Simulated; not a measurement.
## A computed series for ZnSnP2: pressure series

Consider ZnSnP2 in the chalcopyrite structure (space group I-42d, No. 122; a = 5.7023 Å, c = 11.4355 Å).

Cell and atoms are relaxed at each pressure.

All numbers come from PBE, no SOC.

Computed cases, in order: pressure −2 GPa; pressure −1 GPa; 0 GPa (base); pressure 1.8 GPa; pressure 4.2 GPa; pressure 9 GPa; pressure 18 GPa; pressure 45 GPa; pressure 60 GPa.

Task: Between which two neighbouring cases does the gap turn between direct and indirect?

Result: Between pressure 4.2 GPa (0.95 eV, direct at Γ) and pressure 9 GPa (1.16 eV, indirect, Γ → M–S (33 % along)). The whole series: pressure −2 GPa: 0.52 eV, direct at Γ; pressure −1 GPa: 0.60 eV, direct at Γ; 0 GPa (base): 0.68 eV, direct at Γ; pressure 1.8 GPa: 0.81 eV, direct at Γ; pressure 4.2 GPa: 0.95 eV, direct at Γ; pressure 9 GPa: 1.16 eV, indirect, Γ → M–S (33 % along); pressure 18 GPa: 0.98 eV, indirect, Γ → M–S (33 % along); pressure 45 GPa: 0.49 eV, indirect, Γ → M; pressure 60 GPa: 0.22 eV, indirect, Γ → M.

Load acts through the strain it causes; cell and atoms are relaxed under it. Whether these cells are dynamically stable was not tested. Competing high-pressure phases were not computed. The zero or small gap of ZnSnP2 under pressure 60 GPa can change with the level of theory.
